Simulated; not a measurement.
An input (DFT with PBEsol, PAW potentials and a 420 eV plane-wave cutoff, spin-orbit coupling left out):

Input:
```yaml
crystal:
  lattice:
    - [5.0632120822, 0, 0]
    - [0, 5.0632120822, 0]
    - [0, 0, 5.1747540387]
  atoms:
    - { symbol: Zr, position: [0.5, 0, 0] }
    - { symbol: Zr, position: [0, 0.5, 0] }
    - { symbol: Hf, position: [0, 0, 0.5] }
    - { symbol: Zr, position: [0.5, 0.5, 0.5] }
    - { symbol: O, position: [0.7485766005, 0.2514233995, 0.2016188279] }
    - { symbol: O, position: [0.2514233995, 0.7485766005, 0.2016188279] }
    - { symbol: O, position: [0.7517103584, 0.2482896416, 0.7005603877] }
    - { symbol: O, position: [0.2482896416, 0.7517103584, 0.7005603877] }
    - { symbol: O, position: [0.7517103584, 0.7517103584, 0.2994396123] }
    - { symbol: O, position: [0.2482896416, 0.2482896416, 0.2994396123] }
    - { symbol: O, position: [0.7485766005, 0.7485766005, 0.7983811721] }
    - { symbol: O, position: [0.2514233995, 0.2514233995, 0.7983811721] }
basis: { ecutwfc: 420, ecutrho_ratio: 4, xc_grid: 2, fft_grid_basis: typed }
kpoints: { mp_grid: { grid: [7, 7, 7] } }
hamiltonian:
  xc: pbesol
  dispersion: none
  pseudopotentials: { kind: paw }
scf: { occupations: { method: fermi_dirac, width: 0.05 }, convergence: { dr2_threshold: 0.0000000012 } }
output: { forces: true, stress: true }
checkpoint: { write: state.ck, write_every: 1000 }
```

Task: Which symmetry and how many k-points will the program report, and about how many plane waves at Γ?

Result: Space group P-42m (ITA 111) with 8 operations, k-points 40 of 343, and 2573 plane waves at Γ.

These are small ordered cells, not random alloys; other orderings at the same x differ. No phonon test of stability was made. The cell was made from HfO2 by this change: x(Zr) = 0.75, 12 atoms, P-42m.
